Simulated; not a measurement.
Base system: ZnGeP₂ in the chalcopyrite structure (space group I-42d, No. 122; a = 5.4242 Å, c = 10.7095 Å). Axes: x, y, z lie along a, b, c of the conventional cell.

Structures relaxed with PBEsol (PAW; 420 eV plane waves; scalar-relativistic without spin-orbit coupling).

Base:

Simulated powder pattern, Cu Kα1, λ = 1.54056 Å (kinematic, ideal powder, no thermal factors, no anomalous dispersion; the 8 strongest lines at most, above 2 %, up to 2θ = 90°):

```json
[
 {"2θ (°)": "28.60", "I/Imax (%)": "100", "hkl": "(112)"},
 {"2θ (°)": "33.00", "I/Imax (%)": "9.7", "hkl": "(200)"},
 {"2θ (°)": "47.36", "I/Imax (%)": "20", "hkl": "(220)"},
 {"2θ (°)": "47.69", "I/Imax (%)": "40", "hkl": "(204)"},
 {"2θ (°)": "56.27", "I/Imax (%)": "28", "hkl": "(312)"},
 {"2θ (°)": "56.85", "I/Imax (%)": "14", "hkl": "(116)"},
 {"2θ (°)": "77.04", "I/Imax (%)": "11", "hkl": "(316)"},
 {"2θ (°)": "88.41", "I/Imax (%)": "13", "hkl": "(424)"}
]
```

After one change:

Simulated powder pattern, Cu Kα1, λ = 1.54056 Å (kinematic, ideal powder, no thermal factors, no anomalous dispersion; the 8 strongest lines at most, above 2 %, up to 2θ = 90°):

```json
[
 {"2θ (°)": "28.07", "I/Imax (%)": "100"},
 {"2θ (°)": "45.98", "I/Imax (%)": "21"},
 {"2θ (°)": "46.32", "I/Imax (%)": "21"},
 {"2θ (°)": "47.69", "I/Imax (%)": "19"},
 {"2θ (°)": "53.50", "I/Imax (%)": "16"},
 {"2θ (°)": "55.97", "I/Imax (%)": "14"},
 {"2θ (°)": "56.55", "I/Imax (%)": "13"},
 {"2θ (°)": "84.37", "I/Imax (%)": "6.9"}
]
```

Task: Name the change that was made.
A) uniaxial strain ε_zz = −2.45 %
B) tensor shear ε_yz = −1.18 %
C) uniaxial stress, 2 GPa compression along z
D) uniaxial strain ε_yy = +5.93 %

Result: D, uniaxial strain ε_yy = +5.93 %. Its volume per atom is 20.86 Å³ against 19.69 Å³, and its space group is I2_12_12_1 (No. 24).

Beyond what the load breaks, stability against distortions was not tested.
